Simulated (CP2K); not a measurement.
**Short convergence ladders for InP (F-43m, 2 atoms in the cell)**

```yaml
crystal:
  lattice:
    - [4.13826, 0.00000, 0.00000]
    - [2.06913, 3.58384, 0.00000]
    - [2.06913, 1.19461, 3.37888]
  atoms:
    - { symbol: In, position: [0.00000, 0.00000, 0.00000] }
    - { symbol: P, position: [0.25000, 0.25000, 0.25000] }
```

Base method: LDA (Pade form), GPW, DZVP-MOLOPT-SR-GTH basis, GTH-PADE potentials (GTH_POTENTIALS) (CP2K).

Base settings: CUTOFF = 500 Ry; REL_CUTOFF = 40 Ry; SMEAR/METHOD = FERMI_DIRAC; ELECTRONIC_TEMPERATURE = 232.09 K; KPOINTS/SCHEME = MONKHORST-PACK 3 3 3; XC_FUNCTIONAL = PADE; In/BASIS_SET = DZVP-MOLOPT-SR-GTH-q13; In/POTENTIAL = GTH-PADE-q13; P/BASIS_SET = DZVP-MOLOPT-SR-GTH-q5; P/POTENTIAL = GTH-PADE-q5.

**Zone-centre phonons against the mesh**

In this ladder: EPS_SCF = 1e-08; SMEAR/METHOD = default; ELECTRONIC_TEMPERATURE = default; EXTRAPOLATION = USE_GUESS; DX = 0.01 bohr. Moved along: GAMMA_CENTERED.

Frequencies are those of the unrelaxed cell, without the LO-TO term of polar crystals.

Only quantities that move along the ladder and can be compared are tabulated.

```tsv
KPOINTS/SCHEME	highest zone-centre frequency (cm⁻¹)
MONKHORST-PACK 4 4 4	306.1
MONKHORST-PACK 5 5 5	305.2
MONKHORST-PACK 6 6 6	304.8
MONKHORST-PACK 9 9 9	304.6
```

State of the highest zone-centre frequency at the end of the ladder: still drifting one way, by 0.6 cm⁻¹ over the last two steps, so the last step is no safe reference.

**The size of a vacancy's supercell**

On InP (F-43m, 4 atoms in the cell), and larger cells.

In this ladder: GAMMA_CENTERED = T.

Steps: 2 x 1 x 1 supercell, one In atom taken out, nothing relaxed; 2 x 2 x 1 supercell, one In atom taken out, nothing relaxed; then 2 x 2 x 2 and 3 x 2 x 2. The meshes are 2 3 3, 2 2 3, 2 2 2 and 1 2 2, which don't keep the k-point density constant, so the changes mix the effects of cell size, cell shape and mesh. No magnetic moments were set, though a neutral vacancy here leaves an odd number of electrons.

Only quantities that move along the ladder and can be compared are tabulated.

```csv
atoms,energy of the cell with the vacancy less the whole one (holds the removed atom on the program's zero: only its change counts) (eV)
4,1537.986
8,1538.087
16,1538.018
24,1537.968
```

State of the energy of the cell with the vacancy less the whole one (holds the removed atom on the program's zero: only its change counts) at the end of the ladder: still drifting one way, by 0.12 eV over the last two steps, so the last step is no safe reference.

On the base run: the starting cell has typed, rounded lattice constants, without a prior relaxation at this level. Its lattice was rescaled by up to half a per cent. Values carry the incompleteness of an atom-centred basis.
